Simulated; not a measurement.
A periodic model of amorphous Si24O49K2:

```xyz
75
Lattice="10.6168 0.0426 0.0495 0.0426 10.6618 -0.0840 0.0495 -0.0840 10.1935" Properties=species:S:1:pos:R:3 pbc="T T T"
Si     0.3671     4.8266     9.1170
Si     2.0153     8.2064     3.1559
Si     7.8047     8.6812     3.6513
Si     9.8018     2.5921     0.6087
Si     3.1707     3.9136     9.7733
Si     2.9206     2.7653     3.8247
Si     1.4387     7.0217     5.7044
Si     8.5426     4.6819     7.3530
Si     4.9007     8.0425     2.5467
Si     1.2108     7.6602     8.8941
Si     0.3392     1.6460     5.1601
Si     5.0354     0.0863     8.1044
Si     9.1565     1.7139     7.7828
Si     8.7080     3.2926     3.4342
Si     5.7557     3.4362     4.8453
Si     2.0834     1.5163     1.1827
Si     5.2232     8.9880     9.6888
Si     4.2901     5.5649     6.0251
Si     6.5702     7.0303     7.7942
Si     9.2922     5.9328     4.6377
Si     4.6645     3.0849     7.4836
Si     3.2098     5.6022     2.2469
Si     1.6449     9.2875     0.4554
Si     7.4722     9.8386     6.5280
O      0.4758     9.0533     9.4931
O      9.3790     1.6440     9.4639
O      5.2915     5.0193     4.8248
O      3.0051     4.2629     3.1422
O     10.1989     4.1105     0.1572
O      0.5890     0.1954     4.7070
O      8.1988     9.4277     2.3284
O      2.3661     0.0477     0.5237
O      9.6658     2.4852     4.4277
O      4.6143     3.7981     8.9755
O      7.4663     8.2906     7.1770
O      1.8729     4.2593     8.8223
O      3.1816     5.1628     0.6835
O      5.2458     6.5440     6.9479
O      0.4358     6.3944     9.5564
O      2.8921     2.5379     0.2281
O      6.0408    10.4719     9.4145
O      4.1332     9.4560     8.4870
O      2.0136     6.6340     2.6376
O      1.1805     8.9921     1.9821
O      2.5336     7.9567     9.8947
O      9.1860     4.8674     3.3815
O      5.0219     8.8928     1.1026
O      7.5159     5.7261     8.1360
O      2.9393     6.3457     5.5758
O     10.4796     1.8871     6.8627
O      5.9497     3.0215     6.4499
O      1.3116     7.5193     7.2837
O      8.7062     2.7054     1.8519
O      4.6237     6.4384     2.3628
O      4.5061     2.4966     4.3036
O     10.0902     4.8730     7.8201
O      2.7371     1.6240     2.6556
O      8.3797     0.2695     7.4368
O      0.1842     6.0728     5.2379
O      8.6393     7.3352     4.1641
O      7.8159     9.7205     4.9659
O      3.7006     4.1671     6.6934
O      3.5694     8.7318     3.2059
O      6.1748     8.2454     3.5075
O      8.4097     5.1663     5.8048
O      0.4851     1.7973     1.1848
O      1.7135     2.6737     4.9040
O      1.4136     8.2588     4.6560
O      8.2321     3.0923     7.6322
O      6.0381     7.6472     9.2270
O      7.0925     3.1381     3.9286
O      5.9432    10.4278     6.6850
O      4.2905     1.5133     7.8466
K      8.6039     9.4348    10.0757
K      6.3104     0.7391     2.4556
```

All values below come from PBE, scalar-relativistic without spin-orbit coupling (plane waves to 420 eV, PAW).

It comes from a melt-quench run on a machine-learned potential (CHGNet), relaxed afterwards by DFT. O atoms were pushed apart under 1.9 Å during the dynamics, to hinder bonds among them. The hot cell started wider than the set density and was brought back towards it in steps. It is the lowest in DFT energy of 2 quenches. It is a model cell: composition and starting density were chosen by hand, and all elements were melted together. No dispersion term was used. Its density started from a set value of 2.21 and ended at 2.21 g/cm³. The simulated quench (nominally 480 K/ps over its main leg) is rapid and tends to freeze in more defects than a deposited or slowly cooled glass has. A cell of this size samples the disorder only roughly. The volume was held where the preparation left it and the shape relaxed, at a PBE pressure of -1.9 GPa (tension). Stress components on the final sampling reach 1.9 GPa.

Neighbours within Si-Si 2.60 Å, Si-O 1.92 Å, Si-K 3.45 Å, O-O 1.58 Å, O-K 3.23 Å, K-K 4.47 Å count as bonded. Two cations that share two anions don't count as bonded, nor two that share one unless they lie closer than Si-Si 2.38 Å, Si-K 3.36 Å, K-K 4.34 Å.

Q: Give the coordination numbers, mean bond lengths and angles.

A: 
```yaml
Mean coordination of Si by anions: 4.00 (24 with 4); 1 close contacts or bonds to cations besides
Mean coordination of O: 2.16 (1 with 1, 39 with 2, 9 with 3)
Mean coordination of K by anions: 5.00 (2 with 5); 3 close contacts or bonds to cations besides
Mean Si-O bond: 1.648 Å (spread 0.031 Å, 96 counted)
Mean O-K bond: 2.908 Å (spread 0.238 Å, 10 counted)
Mean K-K close contact: 3.819 Å (spread 0.000 Å, 1 counted)
Bond angle at Si: mean 109.0°, spread 10.3°
Bond angle at O: mean 129.3°, spread 22.5°
Bond angle at K: mean 95.5°, spread 37.2°
```

Q: Which atoms depart from the most common coordination of their element, with close contacts to cations counted too?

A: Si3 has 5 (O31 1.57 Å, O60 1.66 Å, O61 1.68 Å, O64 1.69 Å, K75 3.34 Å); O25 has 3 (Si10 1.69 Å, Si23 1.69 Å, K74 2.57 Å); O26 has 3 (Si4 1.66 Å, Si13 1.70 Å, K74 3.07 Å); O30 has 1 (Si11 1.54 Å); O31 has 3 (Si3 1.57 Å, K74 2.47 Å, K75 2.70 Å); O41 has 3 (Si17 1.72 Å, Si12 1.72 Å, K74 2.84 Å; K75 at 3.28 Å just beyond); O47 has 3 (Si17 1.62 Å, Si9 1.68 Å, K75 3.11 Å); O53 has 3 (Si4 1.66 Å, Si14 1.69 Å, K75 3.16 Å); O55 has 3 (Si15 1.65 Å, Si6 1.68 Å, K75 3.12 Å); O58 has 3 (Si24 1.67 Å, Si13 1.68 Å, K74 3.11 Å); O71 has 3 (Si15 1.65 Å, Si14 1.70 Å, K75 2.92 Å); the two K atoms differ, so K has no most common coordination: K74 has 6 and K75 has 7 (O31 2.70 Å, O71 2.92 Å, O47 3.11 Å, O55 3.12 Å, O53 3.16 Å, Si3 3.34 Å, K74 3.82 Å; O41 at 3.28 Å just beyond).
